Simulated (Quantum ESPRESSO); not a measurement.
Worked example: self-consistent single point of Ni3Pt (Pm-3m, 4 atoms in the cell) in Quantum ESPRESSO.

Computed with PBEsol, PSlibrary ultrasoft (PBE) pseudopotentials (plane waves; Quantum ESPRESSO 7.5).

The change in words: lattice scaled by 0.97; ecutwfc: 50 Ry → 30 Ry; ecutrho: 500 Ry → 300 Ry. Reference geometry:
```
CELL_PARAMETERS angstrom
      3.62457     0.00000     0.00000
      0.00000     3.62457     0.00000
      0.00000     0.00000     3.62457
ATOMIC_POSITIONS crystal
  Ni 0.50000 0.00000 0.50000
  Ni 0.00000 0.50000 0.50000
  Ni 0.50000 0.50000 0.00000
  Pt 0.00000 0.00000 0.00000
```
Moments meant for the start (each program seeds them in its own way; μB, in the order of the atoms Ni Ni Ni Pt): 2.0 2.0 2.0 1.0.

Reference input (self-consistent single point, DFT, PBEsol, plane waves, PSlibrary ultrasoft (PBE) pseudopotentials): ecutwfc = 50 Ry; ecutrho = 500 Ry; occupations = smearing; smearing = mp; degauss = 0.0147 Ry; nspin = 2; input_dft = pbesol; potentials = {Ni: Ni.pbe-n-rrkjus_psl.1.0.0.UPF, Pt: Pt.pbe-n-rrkjus_psl.1.0.0.UPF}; K_POINTS = automatic 7 7 7 1 1 1; conv_thr = 1e-10 Ry; mixing_beta = 0.2. This run's input differs from it in these lines:

```diff
@@ -11,7 +11,7 @@
   ibrav = 1
-  celldm(1) = 6.849444620
+  celldm(1) = 6.643961470
   nat = 4
   ntyp = 2
-  ecutwfc = 50
-  ecutrho = 500
+  ecutwfc = 30
+  ecutrho = 300
   occupations = 'smearing'
@@ -32,5 +32,5 @@
 ATOMIC_POSITIONS {angstrom}
-Ni    1.812285000    0.000000000    1.812285000
-Ni    0.000000000    1.812285000    1.812285000
-Ni    1.812285000    1.812285000    0.000000000
+Ni    1.757916500    0.000000000    1.757916500
+Ni    0.000000000    1.757916500    1.757916500
+Ni    1.757916500    1.757916500    0.000000000
 Pt    0.000000000    0.000000000    0.000000000
```

Log, with long lists cut:

```
     Self-consistent Calculation

     iteration #  1     ecut=    30.00 Ry     beta= 0.20

---- Real-time Memory Report at c_bands before calling an iterative solver
           127 MiB given to the printing process from OS
            41 MiB allocation reported by mallinfo(arena+hblkhd)
------------------

     total energy              =    -365.02908403 Ry
     estimated scf accuracy    <       2.55690592 Ry

     total magnetization       =     2.29 Bohr mag/cell
     absolute magnetization    =     2.29 Bohr mag/cell

     iteration #  2     ecut=    30.00 Ry     beta= 0.20

   [... lines left out ...]
     absolute magnetization    =     1.88 Bohr mag/cell

     iteration # 31     ecut=    30.00 Ry     beta= 0.20

---- Real-time Memory Report at c_bands before calling an iterative solver
           147 MiB given to the printing process from OS
            53 MiB allocation reported by mallinfo(arena+hblkhd)
------------------

     Magnetic moment per site  (integrated on atomic sphere of radius R)
     atom   1 (R=0.292)  charge=  8.8141  magn=  0.5080
     atom   2 (R=0.292)  charge=  8.8141  magn=  0.5080
     atom   3 (R=0.292)  charge=  8.8141  magn=  0.5080
     atom   4 (R=0.292)  charge=  7.2520  magn=  0.2589
     End of self-consistent calculation

     the Fermi energy is    16.8427 ev

!    total energy              =    -365.65999031 Ry
     estimated scf accuracy    <          4.7E-11 Ry
     smearing contrib. (-TS)   =       0.00048571 Ry
     internal energy E=F+TS    =    -365.66047602 Ry

     total magnetization       =     1.71 Bohr mag/cell
     absolute magnetization    =     1.88 Bohr mag/cell

     convergence has been achieved in  31 iterations

     Forces acting on atoms (cartesian axes, Ry/au):

     atom    1 type  1   force =     0.00000000    0.00000000    0.00000000
   [... zero for the other atoms too ...]

     Total force =     0.000000     Total SCF correction =     0.000000

          total   stress  (Ry/bohr**3)                   (kbar)     P=      112.64
   0.00076571   0.00000000   0.00000000          112.64        0.00        0.00
   0.00000000   0.00076571   0.00000000            0.00      112.64        0.00
   0.00000000   0.00000000   0.00076571            0.00        0.00      112.64

   JOB DONE.
```

The run converged in 31 iterations. Against the reference run the free energy rises by 157 meV/atom, the pressure goes from -4.77 to 11.26 GPa and the size of the net moment goes from 0.54 to 0.43 μB/atom. These differences mix the compression with the lower cutoff: a smaller plane-wave basis raises the total energy by itself and adds a spurious (Pulay) part to the pressure, so neither change may be read as the effect of compression alone.

The starting cell comes from a database of computed structures (which also holds hypothetical and non-ambient phases and stackings), without a prior relaxation at this level. For this run, on top of that: lattice scaled by 0.97. The magnetic order is the one reached from the typed start; others were not searched systematically.

Cost on one core of a shared machine: roughly 50 s.
